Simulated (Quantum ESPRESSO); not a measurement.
## Worked example: self-consistent single point of YCo4Ge (Cmmm, 6 atoms in the cell) in Quantum ESPRESSO

Level of theory: PBEsol, PSlibrary ultrasoft (PBE) pseudopotentials (plane waves; Quantum ESPRESSO).

The input file:

```fortran
&control
   calculation = 'scf'
   prefix = 'YCo4Ge'
   outdir = './work'
   pseudo_dir = './'
   verbosity = 'high'
   tprnfor = .true.
   tstress = .true.
/
&system
   ibrav = 0
   nat = 6
   ntyp = 3
   ecutwfc = 50
   ecutrho = 350
   occupations = 'smearing'
   smearing = 'cold'
   degauss = 0.0073499
   nspin = 2
   starting_magnetization(2) = 0.333
   input_dft = 'pbesol'
/
&electrons
   conv_thr = 1.0d-10
   mixing_beta = 0.2
/
ATOMIC_SPECIES
Y     88.9058  Y.pbe-spn-rrkjus_psl.1.0.0.UPF
Co    58.9332  Co.pbe-n-rrkjus_psl.1.0.0.UPF
Ge    72.6300  Ge.pbe-n-rrkjus_psl.1.0.0.UPF
ATOMIC_POSITIONS alat
Y     0.0000000000    0.0000000000    0.0000000000
Co    0.5027397216   -0.2896904076    0.0000000000
Co    0.5027397216    0.2896904076    0.0000000000
Co    0.2513698608   -0.4322189180    0.4052924060
Co    0.2513698608    0.4322189180    0.4052924060
Ge    0.5027397216    0.0000000000    0.4052924060
K_POINTS automatic
4 4 5  0 0 0
CELL_PARAMETERS angstrom
   2.4799500000    -4.2641600000     0.0000000000
   2.4799500000     4.2641600000     0.0000000000
   0.0000000000     0.0000000000     3.9985100000
```

Output (repeated stretches shortened):

```
     file Y.pbe-spn-rrkjus_psl.1.0.0.UPF: wavefunction(s)  4S renormalized
     file Co.pbe-n-rrkjus_psl.1.0.0.UPF: wavefunction(s)  3D renormalized

     Message from routine setup:
     using ibrav=0 with symmetry is DISCOURAGED, use correct ibrav instead
     G-vector sticks info
     --------------------
     sticks:   dense  smooth     PW     G-vecs:    dense   smooth      PW
     Sum        2097    1197    367                63037    27159    4581

     bravais-lattice index     =            0
     lattice parameter (alat)  =       9.3218  a.u.
     unit-cell volume          =     570.6912 (a.u.)^3
     number of atoms/cell      =            6
     number of atomic types    =            3
     number of electrons       =        51.00
     number of Kohn-Sham states=           31
     kinetic-energy cutoff     =      50.0000  Ry
     charge density cutoff     =     350.0000  Ry
     scf convergence threshold =      1.0E-10
     mixing beta               =       0.2000
     number of iterations used =            8  plain     mixing
     Exchange-correlation= PBESOL
                           (   1   4  10   8   0   0   0)

     crystal axes: (cart. coord. in units of alat)
               a(1) = (   0.502740  -0.864438   0.000000 )
               a(2) = (   0.502740   0.864438   0.000000 )
               a(3) = (   0.000000   0.000000   0.810585 )

     reciprocal axes: (cart. coord. in units 2 pi/alat)
               b(1) = (  0.994550 -0.578411  0.000000 )
               b(2) = (  0.994550  0.578411 -0.000000 )
               b(3) = ( -0.000000  0.000000  1.233677 )

     ./Y.pbe-spn-rrkjus_psl.1.0.0.UPF
     Pseudo is Ultrasoft + core correction, Zval = 11.0
     Using radial grid of 1223 points,  6 beta functions with:
     Q(r) pseudized with 0 coefficients

     ./Co.pbe-n-rrkjus_psl.1.0.0.UPF
     Pseudo is Ultrasoft + core correction, Zval =  9.0
   [... lines left out ...]
         6        Ge     tau(   6) = (   0.5027397   0.0000000   0.4052924  )

   Crystallographic axes

     site n.     atom                  positions (cryst. coord.)
         1        Y      tau(   1) = (  0.0000000  0.0000000  0.0000000  )
         2        Co     tau(   2) = (  0.6675600  0.3324400  0.0000000  )
         3        Co     tau(   3) = (  0.3324400  0.6675600  0.0000000  )
         4        Co     tau(   4) = (  0.5000000 -0.0000000  0.5000000  )
         5        Co     tau(   5) = ( -0.0000000  0.5000000  0.5000000  )
         6        Ge     tau(   6) = (  0.5000000  0.5000000  0.5000000  )

     number of k points=    21  Marzari-Vanderbilt smearing, width (Ry)=  0.0073
                       cart. coord. in units 2pi/alat
        k(    1) = (   0.0000000   0.0000000   0.0000000), wk =   0.0125000
        k(    2) = (   0.0000000   0.0000000   0.2467354), wk =   0.0250000
        k(    3) = (   0.0000000   0.0000000   0.4934709), wk =   0.0250000
   [... 18 lines left out ...]

     Dense  grid:    63037 G-vectors     FFT dimensions: (  60,  60,  45)

     Smooth grid:    27159 G-vectors     FFT dimensions: (  45,  45,  36)

     Initial potential from superposition of free atoms

     starting charge      50.9941, renormalised to      51.0000
     Self-consistent Calculation

     iteration #  1     ecut=    50.00 Ry     beta= 0.20
     Davidson diagonalization with overlap

---- Real-time Memory Report at c_bands before calling an iterative solver
           259 MiB given to the printing process from OS
           130 MiB allocation reported by mallinfo(arena+hblkhd)
------------------
     ethr =  1.00E-02,  avg # of iterations =  2.0

     total energy              =    -398.24952896 Ry
     estimated scf accuracy    <       0.53079038 Ry

     total magnetization       =     6.38 Bohr mag/cell
     absolute magnetization    =     6.48 Bohr mag/cell

     iteration #  2     ecut=    50.00 Ry     beta= 0.20
     Davidson diagonalization with overlap

---- Real-time Memory Report at c_bands before calling an iterative solver
           359 MiB given to the printing process from OS
           168 MiB allocation reported by mallinfo(arena+hblkhd)
------------------
     ethr =  1.04E-03,  avg # of iterations =  2.4

     total energy              =    -398.27288283 Ry
   [... lines left out ...]
------------------
     ethr =  1.46E-12,  avg # of iterations =  2.9

     total energy              =    -398.43117496 Ry
     estimated scf accuracy    <          4.0E-09 Ry

     total magnetization       =     4.32 Bohr mag/cell
     absolute magnetization    =     5.13 Bohr mag/cell

     iteration # 27     ecut=    50.00 Ry     beta= 0.20
     Davidson diagonalization with overlap

---- Real-time Memory Report at c_bands before calling an iterative solver
           372 MiB given to the printing process from OS
           181 MiB allocation reported by mallinfo(arena+hblkhd)
------------------
     ethr =  1.46E-12,  avg # of iterations =  2.0

     Magnetic moment per site  (integrated on atomic sphere of radius R)
     atom   1 (R=0.237)  charge=  8.5433  magn= -0.0972
     atom   2 (R=0.205)  charge=  7.5654  magn=  1.1641
     atom   3 (R=0.205)  charge=  7.5654  magn=  1.1641
     atom   4 (R=0.205)  charge=  7.5490  magn=  1.1803
     atom   5 (R=0.205)  charge=  7.5490  magn=  1.1803
     atom   6 (R=0.205)  charge=  1.9946  magn= -0.0184
     End of self-consistent calculation

 ------ SPIN UP ------------

          k = 0.0000 0.0000 0.0000 (  3413 PWs)   bands (ev):

   -29.1500  -9.3034  -9.2397  -9.2186   1.6957   7.5915   8.1611   8.4664
     8.9984   9.1504   9.2556   9.2909   9.4066   9.8375   9.9764  10.0196
    10.1959  10.5208  10.5289  11.0855  11.1089  11.3710  11.4847  11.5434
    12.1126  12.3626  12.3641  12.3961  12.5227  13.5335  14.0592

     occupation numbers
     1.0000   1.0000   1.0000   1.0000   1.0000   1.0000   1.0000   1.0000
     1.0000   1.0000   1.0000   1.0000   1.0000   1.0000   1.0000   1.0000
     1.0000   1.0000   1.0000   1.0000   1.0000   1.0000   1.0000   1.0000
     1.0000   1.0170   1.0178   1.0404   0.9189   0.0000   0.0000

          k = 0.0000 0.0000 0.2467 (  3425 PWs)   bands (ev):

   -29.1479  -9.2976  -9.2859  -9.2151   2.0029   7.2976   8.1874   8.4780
     9.1374   9.2151   9.3278   9.3637   9.4882   9.8692   9.9314  10.1422
    10.1574  10.4110  10.7972  10.9777  11.1062  11.1338  11.3614  11.4114
    11.6093  11.6132  12.3095  12.4533  12.6214  13.3670  14.1685

     occupation numbers
     1.0000   1.0000   1.0000   1.0000   1.0000   1.0000   1.0000   1.0000
     1.0000   1.0000   1.0000   1.0000   1.0000   1.0000   1.0000   1.0000
     1.0000   1.0000   1.0000   1.0000   1.0000   1.0000   1.0000   1.0000
     1.0000   1.0000   1.0025   1.0832   0.2511   0.0000   0.0000

   [... 19 blocks of this kind left out ...]

 ------ SPIN DOWN ----------

          k = 0.0000 0.0000 0.0000 (  3413 PWs)   bands (ev):

   -29.2147  -9.3856  -9.3202  -9.3036   1.7232   7.8829   8.4630   9.2029
     9.6626   9.9080   9.9432   9.9515  10.2629  10.3012  10.8975  10.9134
    11.1283  11.4062  11.4526  12.3371  12.3843  12.4115  12.6312  12.7234
    12.7749  13.0463  13.2016  13.4949  13.6363  14.3863  14.6142

     occupation numbers
     1.0000   1.0000   1.0000   1.0000   1.0000   1.0000   1.0000   1.0000
     1.0000   1.0000   1.0000   1.0000   1.0000   1.0000   1.0000   1.0000
     1.0000   1.0000   1.0000   1.0074   1.0308   1.0545   0.2018   0.0109
     0.0010   0.0000   0.0000   0.0000   0.0000   0.0000   0.0000

   [... lines left out ...]
     the Fermi energy is    12.5971 ev
!    total energy              =    -398.43117496 Ry
   [... lines left out ...]
     internal energy E=F+TS    =    -398.43074732 Ry

     The total energy is F=E-TS. E is the sum of the following terms:
     one-electron contribution =     -46.74413111 Ry
     hartree contribution      =      79.68555091 Ry
     xc contribution           =    -153.66220055 Ry
     ewald contribution        =    -277.70996657 Ry

     total magnetization       =     4.32 Bohr mag/cell
     absolute magnetization    =     5.13 Bohr mag/cell

     convergence has been achieved in  27 iterations

     Forces acting on atoms (cartesian axes, Ry/au):

     atom    1 type  1   force =     0.00000000    0.00000000    0.00000000
     atom    2 type  2   force =     0.00000000   -0.00872203    0.00000000
     atom    3 type  2   force =     0.00000000    0.00872203    0.00000000
     atom    4 type  2   force =     0.00000000    0.00000000    0.00000000
     atom    5 type  2   force =     0.00000000    0.00000000    0.00000000
     atom    6 type  3   force =     0.00000000    0.00000000    0.00000000

     Total force =     0.012335     Total SCF correction =     0.000003

          total   stress  (Ry/bohr**3)                   (kbar)     P=      -66.02
  -0.00047226  -0.00000000   0.00000000          -69.47       -0.00        0.00
   0.00000000  -0.00034885   0.00000000            0.00      -51.32        0.00
   0.00000000   0.00000000  -0.00052529            0.00        0.00      -77.27

   JOB DONE.
```

The run converged in 27 iterations.

The starting cell comes from a database of computed structures (which also holds hypothetical and non-ambient phases and stackings), without a prior relaxation at this level. The magnetic order is the one reached from the typed start; others were not searched systematically. With a pressure of about -7 GPa the cell is away from its equilibrium volume at this level.

Cost on one core of a shared machine: roughly 4 min.
